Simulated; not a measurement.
**By hand: formation energy of BaLaB12 (P4₂/mmc) from the elements**

Consider the formation energy of BaLaB12 (P4₂/mmc) from the elements. Reaction: La (P6₃/mmc) + 12 B (R-3m) + Ba (bcc) → BaLaB12 (P4₂/mmc). A negative value means that the right-hand side lies lower. The value is per atom of the solid.

BaLaB12 (P4₂/mmc), 56 atoms in the cell; this is a structure built by hand that this text hasn't matched to a measured one. Conventional cell: a = 8.4130 Å, b = 8.4130 Å, c = 8.4119 Å, α = 90.00°, β = 90.00°, γ = 90.00°.

The program with PAW potentials; structures come from PBE relaxations, nuclei static, no net charge. The program runs with its default PAW set. Other levels take these structures. The lattices are those relaxed with PBE, so at other levels the solids can be strained, which adds to the spread. Larger cells are relaxed from a start prepared with the learned potential CHGNet, on a coarser mesh till forces fall under 0.03 eV/Å, which some starts already meet. A dispersion term (D3(BJ), or D4 for r2SCAN) was computed beside these levels and is taken off wherever the name lacks it. The runs are scalar-relativistic, without spin-orbit coupling.

Total energies of the cells in eV, at zero smearing width. They compare only within one column; the weights balance every element.

| cell | atoms | weight | PBE | RPBE |
|---|---|---|---|---|
| BaLaB12 (P4₂/mmc) | 56 | +1 | -56310.40814 | -56439.39605 |
| La (P6₃/mmc) | 4 | −1 | -25000.38286 | -25038.99707 |
| B (R-3m) | 12 | −4 | -1870.97243 | -1884.05649 |
| Ba (bcc) | 1 | −4 | -5949.53911 | -5959.19102 |

PBE: (-56310.40814) − (-25000.38286) − 4 × (-1870.97243) − 4 × (-5949.53911) = -27.979 eV; dividing by 56 atoms gives -0.50 eV/atom.

RPBE: (-56439.39605) − (-25038.99707) − 4 × (-1884.05649) − 4 × (-5959.19102) = -27.409 eV; dividing by 56 atoms gives -0.49 eV/atom.

What follows from the PBE value: A formula unit of BaLaB12 has 14 atoms, so it forms with -0.4996 × 14 = -6.994 eV, or -674.8 kJ/mol at 96.485 kJ/mol per eV.
